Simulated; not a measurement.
## (Ge)7/(GaAs)11 zinc blende (110) superlattice on InP

A (110) superlattice of 7 layers of Ge and 11 of GaAs (Ge in the diamond structure, GaAs in zinc blende), in-plane lattice that of InP; the cell holds Ge14Ga11As11.

Method: PBE (plane waves to 420 eV, PAW). Scalar-relativistic, without spin–orbit coupling; PBE gaps are too small against experiment. Its k-point mesh 7×5×1, Fermi–Dirac width 0.01 eV.

The period is 36.09 Å. The in-plane lattice vector is 4.215 Å. The strain of bulk Ge held on this lattice, in plane and along the normal is +3.46 and +3.37 %, then -1.22 % and the strain of bulk GaAs held on this lattice, in plane and along the normal is +3.74 and +3.66 %, then -1.51 %. The PBE gap of the superlattice over the mesh and listed points off it is closed, bands overlapping by 0.1 eV.

```
CELL_PARAMETERS angstrom
      4.21475     0.00000     0.00000
      0.00000     5.95575     0.00000
      0.00000     0.00000    36.09253
ATOMIC_POSITIONS crystal
  Ge 0.00000 0.99714 0.00070
  Ge 0.50000 0.24065 0.99922
  Ge 0.50000 0.48805 0.05561
  Ge 0.00000 0.73231 0.05554
  Ge 0.00000 0.99062 0.11113
  Ge 0.50000 0.23465 0.11142
  Ge 0.50000 0.49044 0.16698
  Ge 0.00000 0.73456 0.16698
  Ge 0.00000 0.99062 0.22283
  Ge 0.50000 0.23465 0.22253
  Ge 0.50000 0.48805 0.27834
  Ge 0.00000 0.73231 0.27842
  Ge 0.00000 0.99714 0.33325
  Ge 0.50000 0.24065 0.33473
  Ga 0.50000 0.50424 0.38903
  As 0.00000 0.75171 0.39006
  Ga 0.00000 0.01329 0.44528
  As 0.50000 0.25660 0.44550
  Ga 0.50000 0.51071 0.50096
  As 0.00000 0.75475 0.50052
  Ga 0.00000 0.01049 0.55605
  As 0.50000 0.25470 0.55626
  Ga 0.50000 0.51036 0.61162
  As 0.00000 0.75469 0.61152
  Ga 0.00000 0.01040 0.66698
  As 0.50000 0.25466 0.66698
  Ga 0.50000 0.51036 0.72233
  As 0.00000 0.75469 0.72243
  Ga 0.00000 0.01049 0.77790
  As 0.50000 0.25470 0.77769
  Ga 0.50000 0.51071 0.83299
  As 0.00000 0.75475 0.83343
  Ga 0.00000 0.01329 0.88867
  As 0.50000 0.25660 0.88845
  Ga 0.50000 0.50424 0.94492
  As 0.00000 0.75171 0.94389
```
